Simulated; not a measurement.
**TeO2 (P2₁2₁2₁, No. 19)**

The numbers are results of r²SCAN (PAW), not measurements.

Settings: plane-wave cutoff 500 eV, 8×6×4 k mesh (along the axes of the cell as run), gaussian smearing 0.02 eV, scalar-relativistic PAW data made under PBE.

Cell (relaxed at this level):

```cif
data_O8Te4
_chemical_formula_sum 'Te4 O8'
_space_group_name_H-M_alt 'P 1'
_space_group_IT_number 1
_cell_length_a 4.43420
_cell_length_b 4.88265
_cell_length_c 8.78351
_cell_angle_alpha 90.000
_cell_angle_beta 90.000
_cell_angle_gamma 90.000
loop_
_space_group_symop_operation_xyz
  'x, y, z'
loop_
_atom_site_label
_atom_site_type_symbol
_atom_site_fract_x
_atom_site_fract_y
_atom_site_fract_z
_atom_site_occupancy
Te1 Te 0.11856 0.96788 0.10249 1
Te2 Te 0.61856 0.53212 0.89751 1
Te3 Te 0.88144 0.46788 0.39751 1
Te4 Te 0.38144 0.03212 0.60249 1
O1 O 0.17103 0.75363 0.27544 1
O2 O 0.67103 0.74637 0.72456 1
O3 O 0.82897 0.25363 0.22456 1
O4 O 0.32897 0.24637 0.77544 1
O5 O 0.72549 0.85715 0.03966 1
O6 O 0.22549 0.64285 0.96034 1
O7 O 0.27451 0.35715 0.46034 1
O8 O 0.77451 0.14285 0.53966 1
```

```
Item                            Value
--------  ---------------------------
band gap  3.50 eV (on the SCF k mesh)
```

Spin–orbit coupling is not included.
